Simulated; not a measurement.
## Pressure series in YN

The reference is YN in the rock salt structure (space group Fm-3m, No. 225).

```xyz
2
Lattice="0.0000 2.4281 2.4281 2.4281 0.0000 2.4281 2.4281 2.4281 0.0000" Properties=species:S:1:pos:R:3 pbc="T T T"
Y      0.0000     0.0000     0.0000
N      2.4281     2.4281     2.4281
```

Cell and atoms are relaxed at each pressure.

The values are results of an electronic-structure code, PBEsol, PAW, cutoff 420 eV, scalar-relativistic without spin-orbit coupling, not measurements.

| change | shortest interatomic distance | band gap |
|---|---|---|
| base | 2.428 Å | 0.08 eV |
| pressure −2 GPa | 2.438 Å | 0.10 eV |
| pressure −1 GPa | (withheld) | 0.09 eV |
| pressure 3 GPa | 2.414 Å | zero |
| pressure 5 GPa | 2.406 Å | zero |
| pressure 7.5 GPa | 2.396 Å | zero |
| pressure 10 GPa | 2.386 Å | zero |

Question: Complete the table.

Answer: 
- pressure −1 GPa, shortest interatomic distance: 2.433 Å

A case with no gap was solved on a k-mesh chosen for an insulator, which is coarse for it. Load acts through the strain it causes; cell and atoms are relaxed under it. Stability against distortions was not tested. Competing high-pressure phases were not computed. The base started in P3_121 and relaxed to Fm-3m at this level. The final runs are not spin-polarised. Gaps under 0.05 eV, about the width of the smearing, are given as zero. The zero or small gap of YN can change with the level of theory.
